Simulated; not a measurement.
How far PBE and r2SCAN part for Rb, x(Li) = 0.75, 4 atoms, P2/m

The reference is Rb in the bcc (W type) structure (space group Im-3m, No. 229; a = 5.6710 Å).

(Cell as relaxed with PBE.)

Levels (PAW, earlier PAW set): PBE (420 eV, spin-orbit coupling left out); r2SCAN (500 eV, no spin-orbit coupling).

Each level relaxes its own structure.

```csv
base,PBE,r2SCAN
volume per atom,91.19 Å³,95.00 Å³
lattice parameter a,5.671 Å,5.749 Å
band gap,zero,zero
```

Now apply this change: a fraction x = 0.75 of the Rb sites is given to Li, ordered in a cell of 4 atoms (starting symmetry P2/m) and fully relaxed.

| quantity | PBE | r2SCAN |
|---|---|---|
| deviation of the volume from the linear (Vegard-type) interpolation | -8.7 % | [?] |
| mixing energy (to 0.01 eV only: unlike meshes or grids) | +0.14 eV/atom | [?] |
| space group | P4/mmm (No. 123) | [?] |
| band gap | zero | [?] |

Predict the r2SCAN column.


- deviation of the volume from the linear (Vegard-type) interpolation, r2SCAN: -9.7 %
- mixing energy (to 0.01 eV only: unlike meshes or grids), r2SCAN: +0.13 eV/atom
- space group, r2SCAN: P4/mmm (No. 123)
- band gap, r2SCAN: zero

PBE's deviation of the volume from the linear lies 1.0 % above r2SCAN's; the two agree on the space group and band gap. Neither level is exact; r2SCAN is the comparison here, not a measurement.

These are small ordered cells, not random alloys; other orderings at the same x differ. No phonon test of stability was made. The final runs are not spin-polarised. Under x(Li) = 0.75, 4 atoms, P2/m and x(Li) = 0.75, 4 atoms, P2/m the cell changed shape so far that it is another structure.
